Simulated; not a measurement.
# Pressure series in GeTe

Consider GeTe (space group R3m, No. 160; a = 4.227 Å, c = 10.920 Å (hexagonal axes)).

Cell and atoms are relaxed at each pressure.

Levels (PAW): PBE (420 eV, spin-orbit coupling left out); r2SCAN (500 eV, no SOC).

The base cell above is that of PBE; each level relaxes its own structures.

```json
[
 {"case": "pressure −1 GPa", "volume per atom, PBE": "29.28 Å³", "volume per atom, r2SCAN": "29.24 Å³"},
 {"case": "pressure 3 GPa", "volume per atom, PBE": "26.09 Å³", "volume per atom, r2SCAN": "25.86 Å³"},
 {"case": "pressure 7 GPa", "volume per atom, PBE": "24.39 Å³", "volume per atom, r2SCAN": "24.17 Å³"},
 {"case": "pressure 15 GPa", "volume per atom, PBE": "22.19 Å³", "volume per atom, r2SCAN": "21.85 Å³"},
 {"case": "pressure 30 GPa", "volume per atom, PBE": "19.72 Å³", "volume per atom, r2SCAN": "19.52 Å³"},
 {"case": "pressure 50 GPa", "volume per atom, PBE": "17.76 Å³", "volume per atom, r2SCAN": "17.67 Å³"},
 {"case": "pressure 75 GPa", "volume per atom, PBE": "16.25 Å³", "volume per atom, r2SCAN": "16.21 Å³"},
 {"case": "pressure 100 GPa", "volume per atom, PBE": "15.18 Å³", "volume per atom, r2SCAN": "15.17 Å³"}
]
```

The two levels differ by at most about 0.34 Å³. They put the cases in the same order.

A case with no gap was solved on a k-mesh chosen for an insulator, which is coarse for it. Load acts through the strain it causes; cell and atoms are relaxed under it. Stability against distortions was not tested. Competing high-pressure phases were not computed. The final runs are not spin-polarised. Along this pressure series the structure changes between 7 GPa and 15 GPa from the rhombohedral R3m form to undistorted rocksalt (Fm-3m), at both levels; the cells from 15 GPa up are rocksalt. No dispersion term is included.
